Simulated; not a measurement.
# Defect calculation: Cu on the Ag site (Cu_Ag) in fcc Ag

These are PBE, PAW (plane waves to 420 eV) values and carry that method's errors. Details: 32-site cell; 6×6×6 shifted k-points; start: the Ag site; no Hubbard U; not converged in cell size; the relaxation kept the symmetry of the starting site.

Neighbours after relaxation, in Å: of the Cu atom: Ag 2.89, Ag 2.89, Ag 2.89, Ag 2.89, Ag 2.89, Ag 2.89, Ag 2.89, Ag 2.89 (the shell may go on).

Formation energies E_f are those of the neutral cell. Chemical conditions: host crystal and elements as references (Δμ(Ag) = 0.00 eV, Δμ(Cu) = 0.00 eV; Cu taken from its element, since no compound that bounds it was computed at this level; only phases computed here count, gases as isolated molecules at 0 K). Reference phases: Ag: fcc Ag, Cu: fcc Cu.

```
charge         moment (μB)  point group  largest move off a lattice site (Å)  E_f, host crystal and elements as references (eV)
------  ------------------  -----------  -----------------------------------  -------------------------------------------------
0       not spin-polarised           Oh                                 0.04                                               0.37
```

Point groups are those of the whole cell at tolerances of 0.03 and 0.1 Å ("near" where only the looser one holds); none is given for unsettled states.

All states together cost about 11 core-minutes (a rough figure).
